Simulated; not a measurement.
```xyz
8
Lattice="3.7709 0.0000 0.0000 -1.8855 3.2657 0.0000 0.0000 0.0000 31.1000" Properties=species:S:1:pos:R:3 pbc="T T T"
Se     1.8855     1.0886     8.6877
Ga     0.0000     2.1771     9.8680
Ga     0.0000     2.1771    12.3131
Se     1.8855     1.0886    13.4921
S      1.8855     1.0886    17.1613
In     0.0000     2.1771    18.4137
In     0.0000     2.1771    21.2053
S      1.8855     1.0886    22.4588
```

Levels used, each named beside its values: PBE+D3(BJ) (plane waves to 420 eV, PAW); PBE+D3(BJ) with spin-orbit coupling (plane waves to 420 eV, PAW); HSE06 (plane waves to 420 eV, PAW). Geometries and values that name no level are of the first. Values not marked SOC have no spin–orbit coupling; PBE gaps are too small against experiment. Its k-point mesh 9×9×1, Fermi–Dirac width 0.01 eV. HSE06 ran on meshes of its own (9×9×1); its edges and gaps are taken over the mesh and over extra points off it, mostly where PBE has its edges. A dipole correction is on.

Name the layers and their stacking, and give its binding, gap and band alignment.

InS (1×1) on GaSe (1×1), started at parallel, no shift (with Se of the lower layer towards S of the upper; facing S atop Se, which symmetry holds and which is mostly a maximum against sliding; InS a predicted or substrate-bound sheet, here free; layers strained to one cell).
* **step of the vacuum level across the stack (top less bottom)**: +0.06 eV
* **in-plane strain of InS against the same sheet relaxed alone**: -2.6 %
* **interaction energy of the frozen layers**: -12.6 meV/Å²
* **interaction energy without the D3 term at this geometry**: +2.4 meV/Å²
* **PBE gap over the mesh and listed points off it**: 1.49 eV, indirect (lowest direct gap 1.57 eV)
* **valence and conduction edges under the vacuum level of the lower face**: 5.74 and 4.26 eV
* **HSE06 gap at the same geometry**: 2.30 eV
* **PBE+SOC gap at the same geometry**: 1.47 eV
* **valence and conduction offsets, upper less lower, from the shift of the potential inside the sheets**: -0.70 and -0.46 eV
* **pair of offsets from the separate layers' vacuum levels**: -0.76 and -0.51 eV
* **alignment of the rigid sheets, which mixing between the layers can blur**: type II (staggered)
